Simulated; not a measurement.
Start of a relaxation of bcc W (0 0 1) on 3C silicon carbide (0 0 1) (film strained to the substrate, faces as cut), prepared with a machine-learned potential:

```yaml
crystal:
  lattice:
    - [3.09713, 0.00000, 0.01236]
    - [0.00000, 3.09713, -0.00172]
    - [-0.16164, 0.50344, 23.26485]
  atoms:
    - { symbol: C, position: [0.03461, 0.48318, 0.09393] }
    - { symbol: C, position: [0.02715, 0.45421, 0.28101] }
    - { symbol: C, position: [0.52790, 0.96882, 0.18684] }
    - { symbol: C, position: [0.03791, 0.42217, 0.46843] }
    - { symbol: C, position: [0.53229, 0.93815, 0.37510] }
    - { symbol: Si, position: [0.02652, 0.97591, 0.14076] }
    - { symbol: Si, position: [0.53528, 0.49072, 0.04599] }
    - { symbol: Si, position: [0.03056, 0.94674, 0.32805] }
    - { symbol: Si, position: [0.52589, 0.46151, 0.23410] }
    - { symbol: Si, position: [0.04402, 0.92314, 0.51638] }
    - { symbol: Si, position: [0.53600, 0.43067, 0.42177] }
    - { symbol: W, position: [0.05092, 0.55426, 0.67132] }
    - { symbol: W, position: [0.54788, 0.06472, 0.60008] }
    - { symbol: W, position: [0.05118, 0.52809, 0.81399] }
    - { symbol: W, position: [0.55196, 0.04030, 0.74322] }
    - { symbol: W, position: [0.04068, 0.50641, 0.95679] }
    - { symbol: W, position: [0.54628, 0.01695, 0.88649] }
```

Level of theory: PBE (plane waves to 420 eV, PAW). Spin–orbit coupling is left out; the runs are not spin-polarised. Its k-point mesh 10×10×1, Fermi–Dirac width 0.05 eV.

Held fixed: cell quantities a, b, gamma; free forces relaxed under 0.04 eV/Å.

Task: What does it relax into, and how much energy is released?

Result: The energy falls by 1.088 eV, and the end has space group P1.

```yaml
crystal:
  lattice:
    - [3.09504, 0.00226, 0.11424]
    - [0.00274, 3.09415, -0.13569]
    - [0.60371, -0.50344, 23.36957]
  atoms:
    - { symbol: C, position: [0.21096, 0.30097, 0.09238] }
    - { symbol: C, position: [0.12157, 0.39430, 0.28025] }
    - { symbol: C, position: [0.66616, 0.84755, 0.18624] }
    - { symbol: C, position: [0.03273, 0.48740, 0.46811] }
    - { symbol: C, position: [0.57710, 0.94089, 0.37426] }
    - { symbol: Si, position: [0.18846, 0.82411, 0.13920] }
    - { symbol: Si, position: [0.73312, 0.27727, 0.04463] }
    - { symbol: Si, position: [0.09930, 0.91753, 0.32728] }
    - { symbol: Si, position: [0.64384, 0.37082, 0.23324] }
    - { symbol: Si, position: [0.01001, 0.01085, 0.51586] }
    - { symbol: Si, position: [0.55483, 0.46415, 0.42130] }
    - { symbol: W, position: [0.93609, 0.59296, 0.67525] }
    - { symbol: W, position: [0.46718, 0.05859, 0.60703] }
    - { symbol: W, position: [0.86906, 0.66251, 0.81545] }
    - { symbol: W, position: [0.40267, 0.12748, 0.74504] }
    - { symbol: W, position: [0.79863, 0.73152, 0.95349] }
    - { symbol: W, position: [0.33530, 0.19704, 0.88526] }
```
